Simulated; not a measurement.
```
ZrO2
1.0
    3.58446     0.00000     0.00000
    0.00000     3.58446     0.00000
    0.00000     0.00000     5.17721
Zr O
2 4
Cartesian
  0.00000   0.00000   0.00000
  1.79223   1.79223   2.58861
  0.00000   1.79223   1.54561
  0.00000   1.79223   4.13422
  1.79223   0.00000   1.04299
  1.79223   0.00000   3.63160
```

Calculation: PBEsol with spin-orbit coupling, rigid bands (plane waves, PAW). Cell: cell and atoms relaxed with PBEsol.

Task: What conductivity effective mass do dilute electrons have at 300 K?

Result: 0.62 (x), 0.62 (y), 2.2 (z) mₑ.

Task: Predict the hole conductivity mass (n e² τ/σ) at 300 K, by direction if it differs.

Result: 4.1 (x), 4.1 (y), 0.85 (z) mₑ.

Task: And the band gap?

Result: 4.00 eV at this level; semilocal functionals usually fall short of the measured gap.

Rigid bands, one relaxation time for all states, no polarons.

ZrO2 (P4_2/nmc) is not the form stable at room temperature and pressure; it is a metastable, high-pressure, high- or low-temperature or hypothetical form.
